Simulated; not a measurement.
# InAs: As → Se

Base system: InAs in the zinc blende structure (space group F-43m, No. 216; a = 6.187 Å).

The change: Se takes the place of As on all its sites; the structure is relaxed again.

Calculations: Kohn–Sham DFT with the PBE functional, run with PAW and 420 eV plane waves, no spin-orbit coupling, earlier PAW set. Γ-centred 12×12×12 mesh, Fermi–Dirac width 0.05 eV, for the changed cell.

| quantity | base | changed | shift |
|---|---|---|---|
| volume per atom | 29.60 Å³ | 35.78 Å³ | +6.18 Å³ |
| density | 5.32 g/cm³ | 4.50 g/cm³ | -0.826 g/cm³ |
| lattice parameter a | 6.187 Å | 6.590 Å | +0.4038 Å |
| space group | F-43m (No. 216) | F-43m (No. 216) | – |
| shortest interatomic distance | 2.679 Å | 2.854 Å | +0.175 Å |
| band gap | zero | zero | – |

Whether these cells are dynamically stable was not tested. As relaxed here, InSe is a hypothetical phase, not in the database extracts checked. All final runs are without spin polarisation. An odd electron count without spin: InSe. The zero or small gap of InAs can change with the level of theory.
